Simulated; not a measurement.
Structures of equal composition on the (111)B surface of 3C silicon carbide (C plane on top): (√3x√3)R30° Ag adatom at H3; (√3x√3)R30° Ag adatom at T4. The slabs share one bottom face, and each structure is named by its start. These are constructed structures in small cells; real faces may alloy, dewet or reconstruct in larger ones, and not all known structures of the face are among them. Slabs of about 11 Å with all that they carry, Fermi-Dirac smearing of 0.025 eV. Bottom of the slabs: H caps. Relaxed from the named starts with such symmetry as they have, on meshes of like density; energies extrapolated to zero smearing; no spin-orbit coupling, no U. Spin-polarised runs, if any, are marked in brackets, and their order is one that fits the cell; the others ran without spin. Where a second, spin-polarised start was run, the lower counts.

Host crystal: 3C silicon carbide, with a band gap (PBE, scalar-relativistic without spin-orbit coupling).

These are PBE (plane waves to 420 eV, PAW) values and carry that method's errors.

Task: Order them by energy per 1x1 cell (lowest first) at the level PBE.

Result: (√3x√3)R30° Ag adatom at H3 (0.000 eV, no gap over 0.04 eV on the mesh), (√3x√3)R30° Ag adatom at T4 (0.041 eV, no gap over 0.04 eV on the mesh)
